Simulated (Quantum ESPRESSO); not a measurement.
Output of a Quantum ESPRESSO run (abridged):

```
     Message from routine setup:
     using ibrav=0 with symmetry is DISCOURAGED, use correct ibrav instead
     G-vector sticks info
     --------------------
     sticks:   dense  smooth     PW     G-vecs:    dense   smooth      PW
     Sum        5553    5553   1491               259883   259883   36423

     bravais-lattice index     =            0
     lattice parameter (alat)  =      13.3083  a.u.
     unit-cell volume          =    3284.5742 (a.u.)^3
     number of atoms/cell      =           20
     number of atomic types    =            3
     number of electrons       =       160.00
     number of Kohn-Sham states=           82
     kinetic-energy cutoff     =      70.0000  Ry
     charge density cutoff     =     280.0000  Ry
     scf convergence threshold =      1.0E-09
     mixing beta               =       0.3000
     number of iterations used =            8  plain     mixing
     Exchange-correlation= PBE
                           (   1   4   3   4   0   0   0)

     crystal axes: (cart. coord. in units of alat)
               a(1) = (   1.000000   0.000000   0.000000 )
               a(2) = (   0.000000   1.407504   0.000000 )
               a(3) = (   0.000000   0.000000   0.990058 )

     reciprocal axes: (cart. coord. in units 2 pi/alat)
               b(1) = (  1.000000  0.000000  0.000000 )
               b(2) = (  0.000000  0.710478  0.000000 )
               b(3) = (  0.000000  0.000000  1.010042 )

     ./Ba.upf
     Pseudo is Norm-conserving + core correction, Zval = 10.0
     Using radial grid of 1950 points,  8 beta functions with:

     ./Zr.upf
     Pseudo is Norm-conserving + core correction, Zval = 12.0
     Using radial grid of 1622 points,  6 beta functions with:

     ./S.upf
     Pseudo is Norm-conserving + core correction, Zval =  6.0
     Using radial grid of 1148 points,  6 beta functions with:

     atomic species   valence    mass     pseudopotential
   [... lines left out ...]
        16        S      tau(  16) = (   0.7132600   1.3627169   0.7062877  )
        17        S      tau(  17) = (   0.7132600   0.7485386   0.7062877  )
        18        S      tau(  18) = (   0.2867400   0.6589651   0.2837705  )
        19        S      tau(  19) = (   0.7867400   0.6589651   0.2112586  )
        20        S      tau(  20) = (   0.2132600   0.7485386   0.7787995  )

     number of k points=     8
                       cart. coord. in units 2pi/alat
        k(    1) = (   0.0000000   0.0000000   0.0000000), wk =   0.1666667
        k(    2) = (   0.0000000   0.0000000   0.3366806), wk =   0.3333333
        k(    3) = (   0.0000000  -0.3552389   0.0000000), wk =   0.1666667
        k(    4) = (   0.0000000  -0.3552389   0.3366806), wk =   0.3333333
        k(    5) = (  -0.5000000   0.0000000   0.0000000), wk =   0.1666667
        k(    6) = (  -0.5000000   0.0000000   0.3366806), wk =   0.3333333
        k(    7) = (  -0.5000000  -0.3552389   0.0000000), wk =   0.1666667
        k(    8) = (  -0.5000000  -0.3552389   0.3366806), wk =   0.3333333

     Dense  grid:   259883 G-vectors     FFT dimensions: (  72, 100,  72)

     Initial potential from superposition of free atoms

     starting charge     159.9239, renormalised to     160.0000
     Self-consistent Calculation

     iteration #  1     ecut=    70.00 Ry     beta= 0.30
     Davidson diagonalization with overlap
     ethr =  1.00E-02,  avg # of iterations =  2.6

     Threshold (ethr) on eigenvalues was too large:
     Diagonalizing with lowered threshold

     Davidson diagonalization with overlap
     ethr =  8.89E-04,  avg # of iterations =  2.1

     total energy              =    -895.52470651 Ry
     estimated scf accuracy    <       1.34900075 Ry

     iteration #  2     ecut=    70.00 Ry     beta= 0.30
     Davidson diagonalization with overlap
     ethr =  8.43E-04,  avg # of iterations =  2.0

     total energy              =    -895.66577100 Ry
     estimated scf accuracy    <       0.16330600 Ry

     iteration #  3     ecut=    70.00 Ry     beta= 0.30
     Davidson diagonalization with overlap
     ethr =  1.02E-04,  avg # of iterations =  5.6

     total energy              =    -895.72786631 Ry
     estimated scf accuracy    <       0.11585481 Ry

   [... 10 blocks of this kind left out ...]

     iteration # 14     ecut=    70.00 Ry     beta= 0.30
     Davidson diagonalization with overlap
     ethr =  2.54E-11,  avg # of iterations =  4.5

     total energy              =    -895.74564535 Ry
     estimated scf accuracy    <       0.00000003 Ry

     iteration # 15     ecut=    70.00 Ry     beta= 0.30
     Davidson diagonalization with overlap
     ethr =  1.65E-11,  avg # of iterations =  4.6
     End of self-consistent calculation

          k = 0.0000 0.0000 0.0000 ( 32509 PWs)   bands (ev):

   -41.0422 -41.0419 -41.0417 -41.0414 -19.1195 -19.1192 -19.1184 -19.1159
   -19.1070 -19.1067 -19.0993 -19.0987 -19.0957 -19.0938 -19.0871 -19.0861
   -18.5798 -18.5713 -18.5690 -18.5643  -4.8886  -4.4469  -4.4433  -4.3937
    -4.3389  -4.2516  -4.1229  -3.9564  -3.9493  -3.8928  -3.8396  -3.7987
    -3.7878  -3.5879  -3.3319  -3.2343  -3.1963  -3.1500  -3.1359  -3.1109
    -3.1020  -2.8898  -2.6376  -2.5733   3.3189   3.6978   3.9599   4.0855
     4.3908   4.3963   4.4368   4.7040   4.7286   4.7457   5.1349   5.2832
     5.2932   5.3119   5.3848   5.4977   5.5060   5.7559   5.8145   5.8255
     5.9877   6.1545   6.4910   6.5247   6.8514   6.8677   6.9036   7.3620
     7.3881   7.4196   7.4329   7.5320   7.6157   7.7059   7.7426   7.7718
     8.7253   8.8189

          k = 0.0000 0.0000 0.3367 ( 32475 PWs)   bands (ev):

   -41.0421 -41.0418 -41.0418 -41.0416 -19.1181 -19.1163 -19.1151 -19.1135
   -19.1051 -19.1038 -19.1021 -19.1017 -19.0958 -19.0939 -19.0922 -19.0907
   -18.5761 -18.5711 -18.5696 -18.5664  -4.7119  -4.6584  -4.6477  -4.3405
    -4.3366  -4.2111  -4.1780  -4.1264  -3.9822  -3.9109  -3.8465  -3.7923
    -3.5716  -3.3916  -3.3572  -3.3404  -3.1717  -3.1611  -3.0011  -2.9552
    -2.9383  -2.8759  -2.7671  -2.7171   3.6374   3.9096   4.0367   4.4939
     4.5410   4.5981   4.6489   4.7290   4.7364   4.7367   4.8722   5.0218
     5.0372   5.1946   5.2547   5.2822   5.3140   5.3299   5.7240   5.8638
     6.1991   6.3002   6.3755   6.5235   6.5562   6.7123   6.7925   6.9242
     6.9290   7.0924   7.2579   7.2696   7.3885   7.5281   7.5319   7.5398
     9.3692   9.4359

   [... 6 blocks of this kind left out ...]

     highest occupied, lowest unoccupied level (ev):     7.7718    8.7253

!    total energy              =    -895.74564536 Ry
     estimated scf accuracy    <          6.9E-10 Ry

     The total energy is the sum of the following terms:
     one-electron contribution =    -156.74623950 Ry
     hartree contribution      =     143.83691509 Ry
     xc contribution           =    -209.12828101 Ry
   [... lines left out ...]
     atom    8 type  2   force =     0.00000000    0.00000000    0.00000000
     atom    9 type  3   force =     0.00021932   -0.00000000    0.00376529
     atom   10 type  3   force =    -0.00021932   -0.00000000   -0.00376529
     atom   11 type  3   force =    -0.00021932    0.00000000    0.00376529
     atom   12 type  3   force =     0.00021932    0.00000000   -0.00376529
     atom   13 type  3   force =    -0.00211468   -0.00280251    0.00245696
     atom   14 type  3   force =     0.00211468    0.00280251   -0.00245696
     atom   15 type  3   force =     0.00211468    0.00280251    0.00245696
     atom   16 type  3   force =    -0.00211468   -0.00280251   -0.00245696
     atom   17 type  3   force =    -0.00211468    0.00280251   -0.00245696
     atom   18 type  3   force =     0.00211468   -0.00280251    0.00245696
     atom   19 type  3   force =     0.00211468   -0.00280251   -0.00245696
     atom   20 type  3   force =    -0.00211468    0.00280251    0.00245696

     Total force =     0.014392     Total SCF correction =     0.000016

          total   stress  (Ry/bohr**3)                   (kbar)     P=       31.65
   0.00022986   0.00000000   0.00000000           33.81        0.00        0.00
   0.00000000   0.00020867   0.00000000            0.00       30.70        0.00
   0.00000000   0.00000000   0.00020702            0.00        0.00       30.45

   JOB DONE.
```

**Question.** Reconstruct the input of this run.

**Answer.** Other spellings and defaults could give the same log, and not every line can be read from it. The input that was run (DFT, PBE, plane waves, PseudoDojo standard norm-conserving (PBE) pseudopotentials):

```fortran
&control
  calculation = 'scf',
  prefix = 'pwscf',
  outdir = './work',
  pseudo_dir = './',
  tprnfor = .true.,
  tstress = .true.,
/
&system
  ibrav = 0,
  nat = 20,
  ntyp = 3,
  ecutwfc = 70,
  occupations = 'fixed',
  nbnd = 82,
/
&electrons
  conv_thr = 1.0d-9,
  mixing_beta = 0.3,
/
ATOMIC_SPECIES
Ba   137.3270  Ba.upf
Zr    91.2240  Zr.upf
S     32.0600  S.upf
CELL_PARAMETERS angstrom
   7.042455000     0.000000000     0.000000000
   0.000000000     9.912281000     0.000000000
   0.000000000     0.000000000     6.972440000
ATOMIC_POSITIONS angstrom
Ba    0.303036839    2.478070250    0.061008850
Ba    6.739418161    7.434210750    6.911431150
Ba    3.218190661    7.434210750    3.547228850
Ba    3.824264339    2.478070250    3.425211150
Zr    0.000000000    0.000000000    3.486220000
Zr    3.521227500    0.000000000    0.000000000
Zr    3.521227500    4.956140500    0.000000000
Zr    0.000000000    4.956140500    3.486220000
S     7.001327063    2.478070250    3.910841596
S     0.041127937    7.434210750    3.061598404
S     3.562355437    7.434210750    0.424621596
S     3.480099563    2.478070250    6.547818404
S     1.501873953    9.596872219    5.484660753
S     5.540581047    0.315408781    1.487779247
S     2.019353547    0.315408781    1.998440753
S     5.023101453    9.596872219    4.973999247
S     5.023101453    5.271549281    4.973999247
S     2.019353547    4.640731719    1.998440753
S     5.540581047    4.640731719    1.487779247
S     1.501873953    5.271549281    5.484660753
K_POINTS automatic
2 2 3  0 0 0
```

The starting cell comes from a database of computed structures (which also holds hypothetical and non-ambient phases and stackings), without a prior relaxation at this level. Its lattice was rescaled by a random factor within 2.5 % of one. With a pressure of about 3 GPa the cell is away from its equilibrium volume at this level.
